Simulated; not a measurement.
The parent structure is TaN in the rock salt structure (space group Fm-3m, No. 225; a = 4.416 Å; relaxed with 0.1 eV smearing). Axes: x, y, z lie along the cube axes.

Level of theory: plane-wave PAW DFT at the PBE level (unnamed code 420 eV), no spin-orbit coupling, earlier PAW set.

Before the change:

| Property | Result |
|---|---|
| Pressure | 0.0 GPa |

It is then changed as follows: tensile biaxial strain of 1.20 % in the plane normal to [001], as in epitaxy on a mismatched substrate; the out-of-plane cell vector and the atoms relax.

Question: What does the calculation give for the pressure after the change?

Answer: The pressure (mean of the normal stresses, compression positive) goes from zero to -5.9 GPa.

Question: Predict the new ratio −ε⊥/ε∥.

Answer: The ratio −ε⊥/ε∥ is 0.37.

No phonon test of stability was made. The final runs are not spin-polarised. This is not the structure that TaN has at room temperature and ambient pressure.
